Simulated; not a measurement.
Checking a run of the unnamed code on NiSb (P1, 8 atoms in the cell). The aim is a self-consistent single point with DFT, PBE, plane waves, PAW files.

Cell that was meant: a = 3.6016 Å, b = 3.6016 Å, c = 12.1504 Å, α = 90.00°, β = 90.00°, γ = 120.00°.

Part of the input:

Unnamed-code input:
```yaml
    - { symbol: Sb, position: [0.294404, 0.645770, 0.746319] }
    - { symbol: Sb, position: [0.645573, 0.326802, 0.248613] }
kpoints:
  mp_grid: { grid: [1, 1, 1] }
hamiltonian:
  xc: pbe
  pseudopotentials: { paw: { folder: ./paw }, kind: paw }
```

Output (repeated stretches shortened):

```
WARN basis.ecutwfc = 420 eV, the default
WARN dft: RAYON_NUM_THREADS=1 ignored (pool sized by the plan → 1); use --threads N
   [... lines left out ...]
Symmetry: 1 space group operations
Space group: P1 (ITA 1), of the structure as read, at distance tolerance 5.1e-5 Å
Magnetic group: BNS 1.1 (UNI 1), of the structure as read, at distance tolerance 5.1e-5 Å
k-points: 1
Initial density: superposition of atomic densities (chi_scale 0.1, normalization cell)
Starting moments: Σ|m| = 8 μB on 4 of 8 sites
Initial wavefunctions: pseudopotential atomic-orbital guess
Eigensolver: davidson
Functional: x = pbe(κ = 0.804, μ = 0.2195149727645171), c = pbe(β = 0.06672455060314922)
SCF iter   1: F=—  HF=-49263.269692 eV  |F-HF|=—  |Δ(HF+E_count)|=         —  Δρ=1.89e-1 (↑1.20e-1 ↓1.89e-1)  dr2=1.05e1  dr2_m=2.89e1  M=0.001 μB ∫|m|=1.052 μB  β_m=0.30  ethr=3.10e-3  ⟨swp⟩=11.5  Hψ=809  notcnv=0
Mixer restart at iter 1: flushing history
all-band conjugate gradients solve this SCF's bands
preconditioner: auto → Resta (q_TF=auto, 2.713 Å⁻¹)
   [... lines left out ...]
SCF iter  33: F=-49276.180954 eV  HF=-49276.180954 eV  |F-HF|=1.28e-9  |Δ(HF+E_count)|=  8.15e-10  Δρ=6.01e-7 (↑4.41e-7 ↓6.01e-7)  dr2=1.35e-9  dr2_m=3.54e-11  M=-0.002 μB ∫|m|=0.734 μB  ethr=2.02e-11  ⟨swp⟩=2.5  Hψ=495  notcnv=0
SCF iter  34: F=-49276.180954 eV  HF=-49276.180954 eV  |F-HF|=1.30e-9  |Δ(HF+E_count)|=    0.00e0  Δρ=6.03e-7 (↑4.43e-7 ↓6.03e-7)  dr2=1.36e-9  dr2_m=3.57e-11  M=-0.002 μB ∫|m|=0.734 μB  ethr=1.03e-12  ⟨swp⟩=2.0  Hψ=479  notcnv=0
SCF 1 converged in 34 iterations: F = -49276.180954 eV  dr2 = 1.36e-9
WARN: the starting moments were not kept: the SCF closed with an absolute magnetisation of 7.3e-1 μB, where they sum to 8 μB in size (4 sites) …
   [... lines left out ...]
Absolute magnetization: 0.7487 μB (∫|ρ↑−ρ↓|, with the PAW one-centre terms)
Free energy (F): -49276.180954 eV
Fermi energy:    18.313470 eV
   [... lines left out ...]
  atom   8  Sb     0.14070978    -0.87528396     0.19041859
--- Stress (GPa, compression-positive) ---
        6.141923       1.899312       0.443003
        1.899312       8.323408       0.834853
        0.443004       0.834853      81.999826
  P = ⅓ Tr σ = 32.1551 GPa (321.551 kbar)
  The stress holds the Pulay correction. Without it, at fixed plane waves, as pw.x and ABINIT print it: P = 32.0680 GPa
```

Is anything amiss in this input, and did it matter?

The run is not sound. The fault is a single k-point for a small metallic cell. One k-point cannot sample the Fermi surface of a small cell. To fix it, use a converged k-point mesh. The run converged in 34 iterations without an error; against the sound input the free energy goes up by 2.60 eV/atom, the pressure goes from 9.90 to 32.16 GPa and the largest force goes from 2.079 to 3.508 eV/Å.

An input that runs soundly differs in these lines (not the only fix; some lines may just follow from the change or write a value another way):
```diff
-  mp_grid: { grid: [1, 1, 1] }
+  mp_grid: { grid: [4, 4, 1] }
```

With that input, the run converged in 18 iterations: free energy E − TS (on the zero of these files) -49296.9674 eV; Fermi level (on the code's own zero) 15.51 eV; pressure 9.90 GPa; largest force (vector length) 2.079 eV/Å; size of the cell's spin moment 0.00 μB (DFT, PBE, plane waves, PAW files).

On the sound input: the starting cell was generated: these elements placed on a structure prototype, without a prior relaxation; it need not be a known phase or ordering of this composition. Its atoms were displaced at random from the sites of space group no. 194. The starting moments vanished: the run ended non-magnetic, which need not be the lowest state. The program warned that a starting moment was not kept. With a pressure of about 10 GPa the cell is away from its equilibrium volume at this level. Forces in this geometry exceed 1 eV/Å. The unnamed code's pressure includes its estimate of the finite-basis (Pulay) stress. Without a gap this mesh is coarse (it stands for a supercell whose shortest vector is 12 Å).
